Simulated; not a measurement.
## A computed series for CsPbCl3: response to strain

Start from CsPbCl₃ in the cubic perovskite structure (space group Pm-3m, No. 221; a = 5.5209 Å). Axes: x, y, z lie along the cube axes.

Strains are applied to the cell and any free atomic positions relax; under biaxial strain the out-of-plane vector relaxes too.

Method: LDA, no SOC.

Notes on the quantities. energy relative to the base: free energy F.

```tsv
biaxial strain, plane normal [001], relaxed out of plane (%)	energy relative to the base (meV/atom)
0	0.0
0.6	0.6
1.2	2.2
1.8	?
2.4	8.6
3	13.1
```

Task: Fit ΔE = Aε² + Bε³ (ε in %) to the rows shown and predict the withheld row.

Result: Least squares on the printed values gives A = 1.62 and B = -0.055 meV/atom (largest residual 0.0 meV/atom); this predicts 4.9 meV/atom, and the run gives 4.9 meV/atom, in agreement.

No phonon test of stability was made. Many cubic perovskites are stable only at high temperature; tilts and polar distortions were not tested. This is not the structure that CsPbCl3 has at room temperature and ambient pressure.
